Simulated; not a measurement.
## HfO2: energy against strain

HfO2 (fluorite, Fm-3m, 11.038 Å³/atom at rest, cube axes along x, y and z) under a strain ε along a cube axis (axis z), the other axes held. PBE in a plane-wave DFT program (PAW, default set), 420 eV, 11×11×11 Γ-centred mesh, Fermi-Dirac smearing 0.05 eV; ions are relaxed within the symmetry of each cell.

Here s stands for strain and y for E less E0.

| strain (%) | E less E0 (meV/atom) |
|---|---|
| -3.00 | ? |
| -1.50 | 4.34 |
| -1.00 | 1.94 |
| -0.50 | 0.48 |
| 0.00 | 0.00 |
| 0.50 | 0.47 |
| 1.00 | 1.85 |
| 1.50 | 4.17 |

Taking a parabola for y over the 7 complete rows: Least squares gives y = 0.002 - 0.0500·s + 1.8905·s². Residuals (row less fit): 0.009, -0.003, -0.020, -0.002, 0.020, 0.008, -0.011; standard error 0.016 (degrees of freedom: 4). Twice the quadratic coefficient over the volume, 2 × 1.8905 meV × 10⁴ × 0.1602 / 11.038 Å³, is the elastic constant C11 = 549 ± 2 GPa.

Task: Predict the withheld y at s = -3.00 from the fit, and compare with the calculation.

Result: y = 0.002 - 0.0500 × (-3.0) + 1.8905 × (-3.0)² = 17.166 meV/atom. The calculation gives 17.70 meV/atom, 0.534 meV/atom above the prediction (3.0 % of the range of y in the table). The row lies outside the fitted rows, so this is an extrapolation. From the scatter of the fitted rows alone, a prediction at this place has a standard error of 0.062 meV/atom, so the miss is 8.6 times that.

One order more, fitted to all 13 runs of the series, follows each within 0.02, so the miss is the next term of a smooth law. The primitive cell can neither tilt nor turn polar against its symmetry, as such crystals can under strain. HfO2 is here the high-temperature cubic form, which is unstable at 0 K; the monoclinic form is the stable one. Rows are the converged runs of the series near zero and its far end; series whose fitted rows scatter by over a few per cent of the range, as at a crossing or softening among them, aren't shown in this form. Most that stay on the fit to the last digits aren't either.
